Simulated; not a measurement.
**A computed series for ZnSnP2: response to strain**

Base system: ZnSnP2 in the chalcopyrite structure (space group I-42d, No. 122; a = 5.6503 Å, c = 11.3254 Å). Axes: x, y, z lie along a, b, c of the conventional cell.

Strains are applied to the cell and any free atomic positions relax; under biaxial strain the out-of-plane vector relaxes too.

All numbers come from plane-wave PAW DFT at the r2SCAN level (unnamed code 500 eV), no spin-orbit coupling.

Notes on the quantities. pressure: mean of the normal stresses, compression positive.

```tsv
variant	pressure	shortest interatomic distance	gap character
base	0.01 GPa	2.380 Å	direct at Γ
biaxial strain −0.23 %, plane normal [001], relaxed out of plane	0.18 GPa	2.377 Å	direct at Γ
biaxial strain +2.22 %, plane normal [001], relaxed out of plane	-1.57 GPa	2.403 Å	direct at Γ
isotropic strain −2.83 %	7.70 GPa	2.302 Å	–
uniaxial strain ε_zz = −5.79 %	4.97 GPa	2.329 Å	indirect, Γ → Γ–M (25 % along)
tensor shear ε_yz = +2.44 %	0.07 GPa	2.363 Å	direct at Γ
tensor shear ε_yz = +1.85 %	0.04 GPa	2.367 Å	direct at Γ
```

Whether these cells are dynamically stable was not tested. Labels are those of the standard path for the cell's own space group.
